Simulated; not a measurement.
Start of a relaxation of (ZnO)7/(CdO)3 wurtzite (0001) superlattice on ZnO (CdO held in this type, which need not be the stable form):

```yaml
crystal:
  lattice:
    - [3.27948, 0.00000, 0.00000]
    - [-1.63974, 2.84012, 0.00000]
    - [0.00000, 0.00000, 27.89357]
  atoms:
    - { symbol: Zn, position: [0.33333, 0.66667, 0.00000] }
    - { symbol: O, position: [0.33333, 0.66667, 0.07136] }
    - { symbol: Zn, position: [0.66667, 0.33333, 0.09489] }
    - { symbol: O, position: [0.66667, 0.33333, 0.16625] }
    - { symbol: Zn, position: [0.33333, 0.66667, 0.18979] }
    - { symbol: O, position: [0.33333, 0.66667, 0.26115] }
    - { symbol: Zn, position: [0.66667, 0.33333, 0.28468] }
    - { symbol: O, position: [0.66667, 0.33333, 0.35604] }
    - { symbol: Zn, position: [0.33333, 0.66667, 0.37957] }
    - { symbol: O, position: [0.33333, 0.66667, 0.45093] }
    - { symbol: Zn, position: [0.66667, 0.33333, 0.47447] }
    - { symbol: O, position: [0.66667, 0.33333, 0.54583] }
    - { symbol: Zn, position: [0.33333, 0.66667, 0.56936] }
    - { symbol: O, position: [0.33333, 0.66667, 0.64072] }
    - { symbol: Cd, position: [0.66667, 0.33333, 0.66848] }
    - { symbol: O, position: [0.66667, 0.33333, 0.75264] }
    - { symbol: Cd, position: [0.33333, 0.66667, 0.78039] }
    - { symbol: O, position: [0.33333, 0.66667, 0.86455] }
    - { symbol: Cd, position: [0.66667, 0.33333, 0.89231] }
    - { symbol: O, position: [0.66667, 0.33333, 0.97647] }
```

The numbers are results of PBE (plane waves to 420 eV, PAW), not measurements. No spin–orbit coupling. Its k-point mesh 12×12×1, Fermi–Dirac width 0.01 eV.

Held fixed: cell quantities a, b, angles; free forces relaxed under 0.02 eV/Å.

What does it relax into, and how much energy is released?

The energy falls by 0.913 eV, and the end has space group P3m1, which the start had and the run cannot lower.

```yaml
crystal:
  lattice:
    - [3.27948, 0.00000, 0.00000]
    - [-1.63974, 2.84012, 0.00000]
    - [0.00000, 0.00000, 28.31564]
  atoms:
    - { symbol: Zn, position: [0.33333, 0.66667, 0.00276] }
    - { symbol: O, position: [0.33333, 0.66667, 0.07282] }
    - { symbol: Zn, position: [0.66667, 0.33333, 0.09660] }
    - { symbol: O, position: [0.66667, 0.33333, 0.16664] }
    - { symbol: Zn, position: [0.33333, 0.66667, 0.19043] }
    - { symbol: O, position: [0.33333, 0.66667, 0.26048] }
    - { symbol: Zn, position: [0.66667, 0.33333, 0.28426] }
    - { symbol: O, position: [0.66667, 0.33333, 0.35430] }
    - { symbol: Zn, position: [0.33333, 0.66667, 0.37809] }
    - { symbol: O, position: [0.33333, 0.66667, 0.44812] }
    - { symbol: Zn, position: [0.66667, 0.33333, 0.47196] }
    - { symbol: O, position: [0.66667, 0.33333, 0.54192] }
    - { symbol: Zn, position: [0.33333, 0.66667, 0.56589] }
    - { symbol: O, position: [0.33333, 0.66667, 0.63487] }
    - { symbol: Cd, position: [0.66667, 0.33333, 0.67218] }
    - { symbol: O, position: [0.66667, 0.33333, 0.74899] }
    - { symbol: Cd, position: [0.33333, 0.66667, 0.78643] }
    - { symbol: O, position: [0.33333, 0.66667, 0.86340] }
    - { symbol: Cd, position: [0.66667, 0.33333, 0.90074] }
    - { symbol: O, position: [0.66667, 0.33333, 0.97900] }
```
